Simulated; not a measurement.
# The (111) surface of silicon (in the relaxation like top atoms buckled by 0.6 Å), Ge on one of 4 atoms of the third shell, no caps (bottom of the slab: built like the top, H on every dangling bond, free)

Computed with PBE (plane waves to 420 eV, PAW).

Slab: 36 atoms, 11.7 Å thick at the start with caps and adatoms (thin: gaps and levels are the slab's own); k 5x5x1, smearing 0.025 eV, dipole-corrected; 8 atoms held, the rest relaxed; symmetry of the start imposed; no spin (no spin-polarised run to compare, though such a face may carry moments), no spin-orbit, no U. The slab shows no gap on its mesh. In PBE it lies 0.15 eV a 1x1 cell over the lowest computed structure of the same composition (Ge on one of 4 surface atoms, no caps).

The work function of the top face is 4.74 eV, the energy released by relaxation is 0.37 eV and the cost comes out as around 14 core-minutes (rough).
